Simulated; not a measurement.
# Response to strain in RhSi

Take RhSi (space group P2_13, No. 198; a cell from a computed database, its experimental status unchecked) as the base.

```yaml
crystal:
  lattice:
    - [4.71820, 0.00000, 0.00000]
    - [0.00000, 4.71820, 0.00000]
    - [0.00000, 0.00000, 4.71820]
  atoms:
    - { symbol: Si, position: [0.15818, 0.34182, 0.65818] }
    - { symbol: Si, position: [0.34182, 0.65818, 0.15818] }
    - { symbol: Si, position: [0.65818, 0.15818, 0.34182] }
    - { symbol: Si, position: [0.84182, 0.84182, 0.84182] }
    - { symbol: Rh, position: [0.84763, 0.65237, 0.34763] }
    - { symbol: Rh, position: [0.65237, 0.34763, 0.84763] }
    - { symbol: Rh, position: [0.34763, 0.84763, 0.65237] }
    - { symbol: Rh, position: [0.15237, 0.15237, 0.15237] }
```

Cartesian axes are those of the cell as printed.

Strains are applied to the cell and any free atomic positions relax; under biaxial strain the out-of-plane vector relaxes too.

The values are results of PBE/PAW, no SOC, earlier PAW set, not measurements.

Notes on the quantities. pressure: mean of the normal stresses, compression positive; energy relative to the base: free energy F.

```tsv
variant	pressure	energy relative to the base	volume per atom	space group
base	0.0 GPa	0 meV/atom	13.13 Å³	P2_13 (No. 198)
biaxial strain +0.78 %, plane normal [001], relaxed out of plane	-1.5 GPa	+1.5 meV/atom	13.23 Å³	P2_12_12_1 (No. 19)
biaxial strain +2.10 %, plane normal [001], relaxed out of plane	-3.8 GPa	+10 meV/atom	13.40 Å³	P2_12_12_1 (No. 19)
biaxial strain −3.29 %, plane normal [110], relaxed out of plane	8.5 GPa	+34 meV/atom	12.72 Å³	P2_1 (No. 4)
isotropic strain −0.92 %	6.7 GPa	+7.3 meV/atom	12.77 Å³	P2_13 (No. 198)
uniaxial strain ε_xx = −1.15 %	2.7 GPa	+1.8 meV/atom	12.98 Å³	P2_12_12_1 (No. 19)
uniaxial strain ε_xx = +2.61 %	-5.1 GPa	+8.0 meV/atom	13.47 Å³	P2_12_12_1 (No. 19)
uniaxial strain ε_zz = +4.79 %	-6.0 GPa	+23 meV/atom	13.76 Å³	P2_12_12_1 (No. 19)
tensor shear ε_yz = −3.90 %	1.0 GPa	+23 meV/atom	13.11 Å³	P2_1 (No. 4)
```

Without a gap, meshes like the base's 10×10×10 leave anisotropic stresses uncertain by several tenths of a GPa, and small strain energies with them. Whether these cells are dynamically stable was not tested. The final runs are not spin-polarised.
